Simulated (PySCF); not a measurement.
PySCF 2.14.0, WB97X/def2-svp: Zr(H)(SH)3 ([SH][ZrH]([SH])[SH]), 8 atoms. The geometry is a generated start, not checked to be a minimum at this level.

```json
{
  "task": "energy",
  "method": "wb97x",
  "basis": "def2-svp",
  "mol.max_memory": "7000 MB",
  "mf.init_guess": "minao (default)",
  "mf.DIIS": "CDIIS (default)",
  "mf.diis_space": "8 (default)",
  "mf.conv_tol": "1e-09 (default)",
  "mf.grids.level": "3 (default)",
  "effective_core_potentials": "those of the basis set, past Kr",
  "basis functions (reference run)": "105",
  "grid points (reference run)": "118264"
}
```

```xyz
8

Zr    -0.2923    -0.4198    -0.6094
H     -1.2608    -1.8549    -0.8240
S      2.1594    -0.6880    -0.7865
H      2.3961    -0.3406     0.4843
S     -0.9056     1.6904    -1.7058
H     -1.4561     2.1927    -0.5891
S     -0.3738     0.3258     1.7572
H     -0.2669    -0.9056     2.2734
```

The reference run uses exact four-centre integrals. Single runs; times are not shown.

Settings tried, all else as in the reference:
- COSX exchange (sgx_fit, pjs) with fitted J, mf.with_df.grids_level_i = 1, mf.with_df.grids_level_f = 4
- density fitting, auxbasis = def2-universal-jfit
- COSX exchange (sgx_fit, pjs) with fitted J, mf.with_df.grids_level_i = 1, mf.with_df.grids_level_f = 2 (default)
- COSX exchange (sgx_fit, pjs) with fitted J, mf.with_df.grids_level_i = 1, mf.with_df.grids_level_f = 1
- density fitting
- density fitting of J alone, exact K
- density fitting, auxbasis = autoaux
- COSX exchange (sgx_fit, pjs) with fitted J, mf.with_df.grids_level_i = 1, mf.with_df.grids_level_f = 3

**Question.** Which settings reproduce the reference to 1.0 meV/atom in energy?

**Answer.** Within it: density fitting, auxbasis = autoaux; density fitting; COSX exchange (sgx_fit, pjs) with fitted J, mf.with_df.grids_level_i = 1, mf.with_df.grids_level_f = 2 (default); COSX exchange (sgx_fit, pjs) with fitted J, mf.with_df.grids_level_i = 1, mf.with_df.grids_level_f = 3; density fitting of J alone, exact K; COSX exchange (sgx_fit, pjs) with fitted J, mf.with_df.grids_level_i = 1, mf.with_df.grids_level_f = 4; COSX exchange (sgx_fit, pjs) with fitted J, mf.with_df.grids_level_i = 1, mf.with_df.grids_level_f = 1. Outside: density fitting, auxbasis = def2-universal-jfit.

```csv
setting,energy against the reference
"density fitting, auxbasis = autoaux",−0.11 meV/atom
density fitting,−0.26 meV/atom
"COSX exchange (sgx_fit, pjs) with fitted J, mf.with_df.grids_level_i = 1, mf.with_df.grids_level_f = 2 (default)",−0.33 meV/atom
"COSX exchange (sgx_fit, pjs) with fitted J, mf.with_df.grids_level_i = 1, mf.with_df.grids_level_f = 3",−0.36 meV/atom
"density fitting of J alone, exact K",−0.36 meV/atom
"COSX exchange (sgx_fit, pjs) with fitted J, mf.with_df.grids_level_i = 1, mf.with_df.grids_level_f = 4",−0.36 meV/atom
"COSX exchange (sgx_fit, pjs) with fitted J, mf.with_df.grids_level_i = 1, mf.with_df.grids_level_f = 1",−0.37 meV/atom
"density fitting, auxbasis = def2-universal-jfit",+3800 meV/atom
```

Total energies are compared; such shifts often cancel in part in energy differences. sgx_fit (COSX, pjs=True) fits J as well, so its difference is the sum of the grid's shift in exchange and the fit's in Coulomb. def2-universal-jfit is made for Coulomb alone and misses functions that exchange needs. No test of the SCF solution's stability was run. Also tried and not ranked: density fitting, auxbasis = def2-universal-jkfit (same energy as a listed run). The tolerance is a choice made for this comparison.
